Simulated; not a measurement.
Electronic density of states of amorphous Al₁₂N₁₂Te₃₆, density 5.55 g/cm³, on a 2×2×2 Γ-centred mesh with a Gaussian width of 0.1 eV; energies count from the Fermi level, whose place inside the gap is arbitrary. Cell and mesh are small, so fine structure isn't converged. Calculation: PBE-D3(BJ), scalar-relativistic without spin-orbit coupling, PAW (unnamed code default set, large-core Te) (plane waves to 420 eV). Sampling: a 2×2×2 Γ-centred mesh; Fermi-Dirac width 0.05 eV; no spin polarisation. With Al³⁺, N³⁻ and Te²⁻ the formal charges don't balance, as there is more Te than the Al can supply with electrons, so the level spacing at the Fermi energy parts defect or band states and needn't be the band gap. At PBE the levels at the filled edge of the gap are localised (band-tail or defect states). So small a spacing is near the smearing width and the bands' dispersion over the mesh, so it is a value of this cell and mesh.

It comes from a melt-quench run on a machine-learned potential (CHGNet), relaxed afterwards by DFT. N atoms were pushed apart under 1.9 Å during the dynamics, to hinder bonds among them. The hot cell started wider than the set density and was brought back towards it in steps. It is the lowest in DFT energy of 3 quenches. It is a model cell: composition and starting density were chosen by hand, and all elements were melted together. The geometry includes D3(BJ) dispersion. Its density started from a set value of 5.19 and ended at 5.55 g/cm³. The simulated quench (nominally 120 K/ps over its main leg) is rapid and tends to freeze in more defects than a deposited or slowly cooled glass has. Values belong to this one cell and scatter from quench to quench. Volume and shape were free in the relaxation. On a 2×2×2 Γ-centred mesh force components of up to 0.24 eV/Å stay, since the relaxation ran on one k-point at (1/4, 1/4, 1/4).

| E - EF (eV) | states/(eV atom) |
|---|---|
| -12.00 | 0.29 |
| -11.90 | 0.28 |
| -11.80 | 0.32 |
| -11.70 | 0.37 |
| -11.60 | 0.41 |
| -11.50 | 0.39 |
| -11.40 | 0.32 |
| -11.30 | 0.33 |
| -11.20 | 0.34 |
| -11.10 | 0.34 |
| -11.00 | 0.37 |
| -10.90 | 0.35 |
| -10.80 | 0.38 |
| -10.70 | 0.37 |
| -10.60 | 0.32 |
| -10.50 | 0.39 |
| -10.40 | 0.38 |
| -10.30 | 0.29 |
| -10.20 | 0.23 |
| -10.10 | 0.31 |
| -10.00 | 0.43 |
| -9.90 | 0.37 |
| -9.80 | 0.26 |
| -9.70 | 0.27 |
| -9.60 | 0.26 |
| -9.50 | 0.27 |
| -9.40 | 0.19 |
| -9.30 | 0.04 |
| -9.20 | 0.00 |
| -9.10 | 0.00 |
| -9.00 | 0.00 |
| -8.90 | 0.00 |
| -8.80 | 0.00 |
| -8.70 | 0.00 |
| -8.60 | 0.00 |
| -8.50 | 0.00 |
| -8.40 | 0.00 |
| -8.30 | 0.00 |
| -8.20 | 0.00 |
| -8.10 | 0.00 |
| -8.00 | 0.00 |
| -7.90 | 0.00 |
| -7.80 | 0.00 |
| -7.70 | 0.00 |
| -7.60 | 0.00 |
| -7.50 | 0.03 |
| -7.40 | 0.15 |
| -7.30 | 0.13 |
| -7.20 | 0.05 |
| -7.10 | 0.15 |
| -7.00 | 0.28 |
| -6.90 | 0.27 |
| -6.80 | 0.28 |
| -6.70 | 0.30 |
| -6.60 | 0.24 |
| -6.50 | 0.19 |
| -6.40 | 0.26 |
| -6.30 | 0.32 |
| -6.20 | 0.28 |
| -6.10 | 0.24 |
| -6.00 | 0.24 |
| -5.90 | 0.29 |
| -5.80 | 0.32 |
| -5.70 | 0.31 |
| -5.60 | 0.27 |
| -5.50 | 0.30 |
| -5.40 | 0.38 |
| -5.30 | 0.45 |
| -5.20 | 0.47 |
| -5.10 | 0.51 |
| -5.00 | 0.60 |
| -4.90 | 0.61 |
| -4.80 | 0.58 |
| -4.70 | 0.57 |
| -4.60 | 0.56 |
| -4.50 | 0.64 |
| -4.40 | 0.62 |
| -4.30 | 0.52 |
| -4.20 | 0.60 |
| -4.10 | 0.70 |
| -4.00 | 0.68 |
| -3.90 | 0.63 |
| -3.80 | 0.61 |
| -3.70 | 0.65 |
| -3.60 | 0.63 |
| -3.50 | 0.58 |
| -3.40 | 0.61 |
| -3.30 | 0.61 |
| -3.20 | 0.59 |
| -3.10 | 0.63 |
| -3.00 | 0.68 |
| -2.90 | 0.69 |
| -2.80 | 0.59 |
| -2.70 | 0.62 |
| -2.60 | 0.66 |
| -2.50 | 0.68 |
| -2.40 | 0.69 |
| -2.30 | 0.72 |
| -2.20 | 0.74 |
| -2.10 | 0.70 |
| -2.00 | 0.65 |
| -1.90 | 0.65 |
| -1.80 | 0.70 |
| -1.70 | 0.67 |
| -1.60 | 0.64 |
| -1.50 | 0.66 |
| -1.40 | 0.58 |
| -1.30 | 0.55 |
| -1.20 | 0.59 |
| -1.10 | 0.60 |
| -1.00 | 0.58 |
| -0.90 | 0.54 |
| -0.80 | 0.51 |
| -0.70 | 0.46 |
| -0.60 | 0.41 |
| -0.50 | 0.40 |
| -0.40 | 0.38 |
| -0.30 | 0.28 |
| -0.20 | 0.25 |
| -0.10 | 0.16 |
| 0.00 | 0.09 |
| 0.10 | 0.13 |
| 0.20 | 0.16 |
| 0.30 | 0.27 |
| 0.40 | 0.37 |
| 0.50 | 0.34 |
| 0.60 | 0.35 |
| 0.70 | 0.42 |
| 0.80 | 0.47 |
| 0.90 | 0.49 |
| 1.00 | 0.43 |
| 1.10 | 0.42 |
| 1.20 | 0.49 |
| 1.30 | 0.56 |
| 1.40 | 0.56 |
| 1.50 | 0.52 |
| 1.60 | 0.45 |
| 1.70 | 0.41 |
| 1.80 | 0.46 |
| 1.90 | 0.49 |

The level spacing at the Fermi energy on this mesh is 0.14 eV; the broadening fills part of it in the curve.
